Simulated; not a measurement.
The reference is CuAu (space group P4/mmm, No. 123; a = 2.8606 Å, c = 3.5518 Å).

Computed with r2SCAN (PAW, spin-orbit coupling left out).

Base values:

| Quantity | Value |
|---|---|
| Lattice parameter a | 2.861 Å |
| c/a ratio | 1.242 |

One thing is altered: hydrostatic tension (pressure −1 GPa).

### Question
What happens to the lattice parameter a?

### Answer
The lattice parameter a increases by 0.005 Å (2.861 Å → 2.866 Å).

### Question
Predict the new c/a ratio.

### Answer
The c/a ratio is nearly the same (1.242 against 1.243).

Load acts through the strain it causes; cell and atoms are relaxed under it. No phonon test of stability was made. The final runs are not spin-polarised.
